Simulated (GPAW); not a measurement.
**Short convergence ladders for MoW (Cmm2, 2 atoms in the cell)**

```xyz
2
Lattice="1.5714 -2.2231 0.0000 1.5714 2.2231 0.0000 0.0000 0.0000 4.4642" Properties=species:S:1:pos:R:3 pbc="T T T"
Mo     0.0000     0.0000     0.0500
W      1.5714     0.0000     2.2321
```

Base method: PBEsol, GPAW PAW datasets PBEsol (made by gpaw-setup) (plane waves; GPAW).

Base settings: mode = pw; ecut = 600 eV; xc = PBEsol; kpts = 6 6 4; mesh shift (steps) = 0 0 0; occupations.name = fermi-dirac; occupations.width = 0.1 eV; nbands = -6; symmetry.symmorphic = false; symmetry.tolerance = 0.0005.

The count of work is k-points × plane waves × bands × iterations; it is no time. Core times come from one kind of shared machine, to one figure; runs under 30 s give none.

**Shifted k-point meshes**

In this ladder: kpts_shift = 0.5 0.5 0.5.

Only quantities that move along the ladder and can be compared are tabulated.

```tsv
kpts	free energy less the last step's (meV/atom)	pressure (GPa)	largest difference of a force vector from the last step's (eV/Å)	count of work / last
2 2 2	1187.36	16.47	0.527	0.0065
4 4 2	-97.71	-2.19	0.052	0.018
5 5 3	40.70	0.04	0.095	0.056
6 6 4	19.82	-1.05	0.010	0.062
15 15 9	0.00	-1.59	0.000	1.0
```

Coarsest kpts that holds the free energy within 5 meV/atom: not settled: the last two steps still differ by 20 meV/atom, over half the tolerance, so the ladder does not show it.

Coarsest kpts that holds the forces within 0.02 eV/Å: not settled: the last two steps still differ by 0.010 eV/Å, over half the tolerance, so the ladder does not show it.

Coarsest kpts that holds the pressure within 1 GPa: not settled: the last two steps still differ by 0.54 GPa, over half the tolerance, so the ladder does not show it.

**The k-point mesh at a smearing width of 0.3 eV**

In this ladder: occupations.width = 0.3 eV.

Only quantities that move along the ladder and can be compared are tabulated.

| kpts | free energy less the last step's (meV/atom) | pressure (GPa) | largest difference of a force vector from the last step's (eV/Å) | count of work / last | core time / last (rough) |
|---|---|---|---|---|---|
| 5 5 3 | -14.20 | -1.40 | 0.016 | 0.063 | – |
| 8 8 5 | 3.01 | -0.81 | 0.018 | 0.26 | 0.4 |
| 12 12 7 | -0.90 | -0.93 | 0.003 | 0.60 | 0.8 |
| 14 14 8 | 0.00 | -0.88 | 0.000 | 1.0 | 1 |

Coarsest kpts that holds the forces within 0.01 eV/Å of the last step, with all finer ones: 12 12 7; the step before is off by 0.018 eV/Å.

Coarsest kpts that holds the free energy within 5 meV/atom of the last step, with all finer ones: 8 8 5, at 0.26 of the last step's count of work and about 0.4 of the last step's time; the step before is off by 14 meV/atom.

Coarsest kpts that holds the pressure within 0.2 GPa of the last step, with all finer ones: 8 8 5, at 0.26 of the last step's count of work and about 0.4 of the last step's time; the step before is off by 0.52 GPa.

**The setting conv density**

Moved along: convergence.energy, convergence.eigenstates.

The mesh stays at the base's, so the ladder's end is converged at best in this setting alone.

Only quantities that move along the ladder and can be compared are tabulated.

| convergence.density | pressure (GPa) | largest difference of a force vector from the last step's (eV/Å) |
|---|---|---|
| 0.01 e/electron | -2.17 | 0.104 |
| 0.001 e/electron | -1.71 | 0.002 |
| 0.0001 e/electron | -1.91 | 0.002 |
| 1e-07 e/electron | -1.89 | 0.000 |

Coarsest convergence.density that holds the forces within 0.005 eV/Å of the last step, with all finer ones: 0.001 e/electron; the step before is off by 0.10 eV/Å.

Coarsest convergence.density that holds the pressure within 0.05 GPa of the last step, with all finer ones: 0.0001 e/electron; the step before is off by 0.18 GPa.

On the base run: the starting cell comes from a database of computed structures (which also holds hypothetical and non-ambient phases and stackings), without a prior relaxation at this level. Its lattice was rescaled by up to half a per cent. One atom was moved a little off its site on purpose. Spin polarisation is off. Without a gap this mesh is coarse (it stands for a supercell whose shortest vector is 16 Å).
